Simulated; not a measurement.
(GaAs)3/(AlAs)1 wurtzite (11-20) superlattice on GaAs (GaAs and AlAs held in this type, which need not be the stable form)

A (11-20) superlattice of 3 layers of GaAs and 1 of AlAs (both in the wurtzite type), in-plane lattice that of GaAs; the cell holds Ga6As8Al2 (GaAs and AlAs held in this type, which need not be the stable form).

Levels used, each named beside its values: PBE (plane waves to 420 eV, PAW); HSE06 (plane waves to 420 eV, PAW). Geometries and values that name no level are of the first. No spin–orbit coupling; PBE gaps are too small against experiment. Its k-point mesh 5×5×4, Fermi–Dirac width 0.01 eV. HSE06 ran on meshes of its own (3×3×2); its edges and gaps are taken over the mesh and over extra points off it, mostly where PBE has its edges.

- period = 8.10 Å
- in-plane lattice vector = 7.013 Å
- strain of bulk AlAs held on this lattice, in plane and along the normal = +0.19 and +0.47 %, then -0.17 %
- PBE gap of the superlattice over the mesh and listed points off it = 0.55 eV
- HSE06 gap of the superlattice over the mesh and listed points off it = 1.39 eV

```yaml
crystal:
  lattice:
    - [7.01270, 0.00000, 0.00000]
    - [0.00000, 6.67414, 0.00000]
    - [0.00000, 0.00000, 8.09532]
  atoms:
    - { symbol: Ga, position: [0.99987, 0.00112, 0.00029] }
    - { symbol: As, position: [0.00039, 0.37541, 0.99957] }
    - { symbol: Ga, position: [0.66680, 0.50112, 0.00029] }
    - { symbol: As, position: [0.66628, 0.87541, 0.99957] }
    - { symbol: Ga, position: [0.50049, 0.00084, 0.25031] }
    - { symbol: As, position: [0.49993, 0.37525, 0.25031] }
    - { symbol: Ga, position: [0.16618, 0.50084, 0.25031] }
    - { symbol: As, position: [0.16673, 0.87525, 0.25031] }
    - { symbol: Ga, position: [0.99987, 0.00112, 0.50032] }
    - { symbol: As, position: [0.00039, 0.37541, 0.50104] }
    - { symbol: Ga, position: [0.66680, 0.50112, 0.50032] }
    - { symbol: As, position: [0.66628, 0.87541, 0.50104] }
    - { symbol: Al, position: [0.49960, 0.00093, 0.75031] }
    - { symbol: As, position: [0.49926, 0.37393, 0.75031] }
    - { symbol: Al, position: [0.16707, 0.50093, 0.75031] }
    - { symbol: As, position: [0.16741, 0.87393, 0.75031] }
```
